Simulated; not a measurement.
CdS: holes 1.0×10^21 cm⁻³

The parent structure is CdS in the wurtzite structure (space group P6_3mc, No. 186; a = 4.1962 Å, c = 6.8295 Å).

Perturbation: hole doping at 1.0×10^21 cm⁻³ (0.104 per cell), with a uniform compensating background at fixed cell and a 300 K Fermi–Dirac width.

Computed with Kohn–Sham DFT with the PBE functional, run with PAW and 420 eV plane waves, no spin-orbit coupling. k-mesh 16×16×9 (Γ-centred); smearing 0.0259 eV (Fermi–Dirac).

Gap between the host's bands: 1.16 eV (base 1.11 eV)
Gap character: direct at Γ (base direct at Γ)
Fermi level relative to the doped band's edge (positive inside the band; to 0.05 eV): +0.15 eV

Final structure:

```
CELL_PARAMETERS angstrom
      4.19618     0.00000     0.00000
     -2.09809     3.63400     0.00000
      0.00000     0.00000     6.82953
ATOMIC_POSITIONS crystal
  Cd 0.33333 0.66667 0.99917
  Cd 0.66667 0.33333 0.49917
  S  0.33333 0.66667 0.37563
  S  0.66667 0.33333 0.87563
```
Cell charge +0.104143.

Carriers are added with a uniform compensating background; total energy and stress of such cells depend on the potential's zero and are not compared. Gaps are Kohn–Sham eigenvalue differences; semilocal functionals usually give less than the measured gap. No symmetry-breaking start was tried, so stability is untested.
